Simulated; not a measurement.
The parent structure is Nb in the bcc (W type) structure (space group Im-3m, No. 229; a = 3.304 Å; relaxed with 0.1 eV smearing). Axes: x, y, z lie along the cube axes.

All numbers come from r2SCAN (PAW, scalar-relativistic without spin-orbit coupling).

One thing is altered: tensor shear ε_xy = +0.57 % (engineering shear γ = 0.0114), atoms relaxed at fixed cell.

**Question.** Predict the new stress.

**Answer.** The stress (xx, yy, zz, yz, xz, xy; compression positive) amounts to (0.0, 0.0, 0.0, 0.0, 0.0, -0.1) GPa.

**Question.** Estimate the effect on the energy relative to the base.

**Answer.** The energy stays essentially unchanged.

The cells carry an imposed strain or load. Whether these cells are dynamically stable was not tested. The final runs are not spin-polarised.
